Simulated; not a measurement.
Output of an unnamed-code run (abridged):

```
WARN dft: RAYON_NUM_THREADS=1 ignored (pool sized by the plan → 1); use --threads N
basis.fft_grid_basis auto: the FFT boxes are laid along the combinations [[1, 0, -1], [0, 1, -1], [0, 0, 1]] of the cell's own vectors, 4.099, 4.099 and 10.040 …
Pseudopotentials: kind: paw
Pseudopotential: Bi, paw, valence charge 15
Pseudopotential: Se, paw, valence charge 16
Crystal: 5 atoms, lattice volume = 141.979 Å³
Basis set: ecut = 420 eV, 2763 PW (Γ), FFT grids on a1−a3, a2−a3, a3, exchange–correlation on 60×60×144 points (8 copies of the dense FFT grid, shifted against one another)
Bands: 47, of which v1, the nominal top of the filled ones, is band 39 counted from 1 (38 counted from 0)
Symmetry: 12 space group operations
Space group: R-3m (ITA 166), of the structure as read, at distance tolerance 5.2e-5 Å
k-points: 13 of 64
Initial density: superposition of atomic densities (chi_scale 0.1, normalization cell, long waves kept (reshape's long-wave potential 0.41 eV rms))
Initial wavefunctions: pseudopotential atomic-orbital guess
Eigensolver: davidson
Functional: x = pbe(κ = 0.804, μ = 0.2195149727645171), c = pbe(β = 0.06672455060314922)
SCF iter   1: F=—  HF=-41208.190971 eV  |F-HF|=—  |Δ(HF+E_count)|=         —  Δρ=2.87e-2  dr2=4.93e0  ethr=3.10e-3  ⟨swp⟩=8.2  Hψ=2503  notcnv=0
all-band conjugate gradients solve this SCF's bands
preconditioner: auto → Kerker (q_TF=auto, 2.469 Å⁻¹)
SCF iter   2: F=—  HF=-41207.776662 eV  |F-HF|=—  |Δ(HF+E_count)|=   4.14e-1  Δρ=1.62e-2  dr2=1.58e0  ethr=3.10e-3  ⟨swp⟩=2.0  Hψ=796  notcnv=0  defer=20
preconditioner: auto → Resta (q_TF=auto, 2.469 Å⁻¹)
SCF iter   3: F=—  HF=-41207.590117 eV  |F-HF|=—  |Δ(HF+E_count)|=   1.87e-1  Δρ=4.31e-3  dr2=4.27e-2  ethr=2.02e-3  ⟨swp⟩=2.3  Hψ=748  notcnv=0  defer=20
SCF iter   4: F=—  HF=-41207.581531 eV  |F-HF|=—  |Δ(HF+E_count)|=   8.59e-3  Δρ=1.89e-3  dr2=9.06e-3  ethr=5.48e-5  ⟨swp⟩=2.0  Hψ=1285  notcnv=0  defer=22
SCF iter   5: F=—  HF=-41207.580942 eV  |F-HF|=—  |Δ(HF+E_count)|=   5.89e-4  Δρ=6.19e-4  dr2=8.46e-4  ethr=1.16e-5  ⟨swp⟩=2.0  Hψ=1096  notcnv=0  defer=22
SCF iter   6: F=—  HF=-41207.581726 eV  |F-HF|=—  |Δ(HF+E_count)|=   7.84e-4  Δρ=2.37e-4  dr2=1.48e-4  ethr=1.08e-6  ⟨swp⟩=3.0  Hψ=1139  notcnv=0  defer=22
SCF iter   7: F=—  HF=-41207.581872 eV  |F-HF|=—  |Δ(HF+E_count)|=   1.46e-4  Δρ=8.07e-5  dr2=1.83e-5  ethr=1.90e-7  ⟨swp⟩=2.0  Hψ=968  notcnv=0  defer=22
SCF iter   8: F=—  HF=-41207.581888 eV  |F-HF|=—  |Δ(HF+E_count)|=   1.61e-5  Δρ=2.85e-5  dr2=1.74e-6  ethr=2.34e-8  ⟨swp⟩=2.0  Hψ=971  notcnv=0  defer=22
SCF iter   9: F=—  HF=-41207.581892 eV  |F-HF|=—  |Δ(HF+E_count)|=   4.21e-6  Δρ=1.27e-5  dr2=2.97e-7  ethr=2.22e-9  ⟨swp⟩=2.0  Hψ=1052  notcnv=0  defer=22
SCF iter  10: F=-41207.581893 eV  HF=-41207.581893 eV  |F-HF|=3.94e-8  |Δ(HF+E_count)|=   9.20e-7  Δρ=3.01e-6  dr2=2.05e-8  ethr=1.28e-10  ⟨swp⟩=11.6  Hψ=2780  notcnv=0
SCF 1 converged in 10 iterations: F = -41207.581893 eV  dr2 = 2.05e-8
SCF converged after 10 iterations
Free energy (F): -41207.581893 eV
Harris-Foulkes:  -41207.581893 eV  (|F-HF|=3.94e-8)
Internal energy: -41207.581576 eV  (E = F + TS)
E sigma→0 (E₀):  -41207.581734 eV
Entropy (-TS):   -0.000318 eV (-0.064 meV/atom)
Fermi energy:    8.929976 eV
--- Per-component energies (eV) ---
  E_band       = -1357.548834
  E_kinetic    = 837.994610
  E_local      = -10860.885247  (includes V_loc(G=0)·N_el)
  E_nonlocal   = -244.969813
  E_hartree    = 5297.213779
  E_xc         = -561.564045
  E_vxc        = -536.711210  (∫ρ·V_xc dr)
  E_paw        = -27712.628472  (= ΣΔE_a)
  E_vpaw       = -1147.404263  (= ΣTr[D̂ρ^β])
  E_aug_tail   = -0.000686  (compensation charges beyond the density's cutoff)
  E_ewald      = -7962.741702
  E_smearing   = -0.000318  (= −TS)
  E_closure    = -0.000000  (closes the sum)
  Σ components = -41207.581893   (vs F -41207.581893, Δ=0.00e0)
--- Forces (eV/Å), atoms counted from 1 ---
  atom   1  Bi     0.00000000     0.00000000    -0.15852817
  atom   2  Bi     0.00000000    -0.00000000     0.15852817
  atom   3  Se    -0.00000000    -0.00000000     0.00000000
  atom   4  Se     0.00000000     0.00000001    -0.44794164
  atom   5  Se     0.00000000    -0.00000001     0.44794164
  max |Σ_I F_I| component: 1.11e-16 eV/Å
--- Stress (GPa, compression-positive) ---
        4.236868       0.000000      -0.000000
        0.000000       4.236868       0.000000
       -0.000000       0.000000       3.891015
  P = ⅓ Tr σ = 4.1216 GPa (41.216 kbar)
  The stress holds the Pulay correction. Without it, at fixed plane waves, as pw.x and ABINIT print it: P = 4.1101 GPa
--- Band table (eV; the first three rows and the last of 13) ---
  k-point 0: bands = ["-38.5096", "-38.5096", "-38.5096", "-38.5096", "-38.5001", "-38.5001", "-38.4999", "-38.4999", "-38.4955", "-38.4955", "-38.4587", "-38.4479", "-38.4479", "-38.4093", "-38.4093", "-14.2630", "-14.2630", "-14.2607", "-14.2607", [...]
  k-point 1: bands = ["-38.5096", "-38.5096", "-38.5095", "-38.5095", "-38.5002", "-38.5001", "-38.4999", "-38.4999", "-38.4955", "-38.4955", "-38.4587", "-38.4479", "-38.4479", "-38.4093", "-38.4092", "-14.2737", "-14.2695", "-14.2508", "-14.2484", [...]
  k-point 2: bands = ["-38.5096", "-38.5096", "-38.5095", "-38.5094", "-38.5002", "-38.5002", "-38.5000", "-38.4998", "-38.4954", "-38.4954", "-38.4587", "-38.4480", "-38.4479", "-38.4093", "-38.4091", "-14.2869", "-14.2804", "-14.2530", "-14.2480", [...]
  k-point 12: bands = ["-38.5096", "-38.5096", "-38.5096", "-38.5096", "-38.5001", "-38.5001", "-38.4999", "-38.4999", "-38.4955", "-38.4955", "-38.4587", "-38.4479", "-38.4479", "-38.4093", "-38.4093", "-14.2630", "-14.2630", "-14.2607", [...]
```

The structure:

```xyz
5
Lattice="2.0496 1.1833 9.7568 -2.0496 1.1833 9.7568 0.0000 -2.3667 9.7568" Properties=species:S:1:pos:R:3 pbc="T T T"
Bi     0.0000     0.0000    11.6624
Bi     0.0000     0.0000    17.6078
Se     0.0000     0.0000     0.0000
Se     0.0000     0.0000     6.3141
Se     0.0000     0.0000    22.9562
```

Q: Write an input that gives this output.

A: Other spellings and defaults could give the same log, and not every line can be read from it. The input that was run (DFT, PBE, plane waves, PAW files):

Unnamed-code input:
```yaml
# Bi2Se3
crystal:
  lattice:
    - [2.049580, 1.183325, 9.756753]
    - [-2.049580, 1.183325, 9.756753]
    - [0.000000, -2.366651, 9.756753]
  atoms:
    - { symbol: Bi, position: [0.398440, 0.398440, 0.398440] }
    - { symbol: Bi, position: [0.601560, 0.601560, 0.601560] }
    - { symbol: Se, position: [0.000000, 0.000000, 0.000000] }
    - { symbol: Se, position: [0.215717, 0.215717, 0.215717] }
    - { symbol: Se, position: [0.784283, 0.784283, 0.784283] }
basis:
  ecutwfc: 420.0
kpoints:
  mp_grid:
    grid: [4, 4, 4]
hamiltonian:
  xc: pbe
  pseudopotentials:
    paw: { folder: ./paw }
    kind: paw
scf:
  occupations:
    method: fermi_dirac
    width: 0.05
output:
  forces: true
  eigenvalues: true
  stress: true
```

The starting cell comes from a database of computed structures (which also holds hypothetical and non-ambient phases and stackings), without a prior relaxation at this level. Its lattice was rescaled by a random factor within 2.5 % of one. Spin-orbit coupling is off. With a pressure of about 4 GPa the cell is away from its equilibrium volume at this level. The unnamed code's pressure includes its estimate of the finite-basis (Pulay) stress.

The unnamed code is a program for electronic structure.
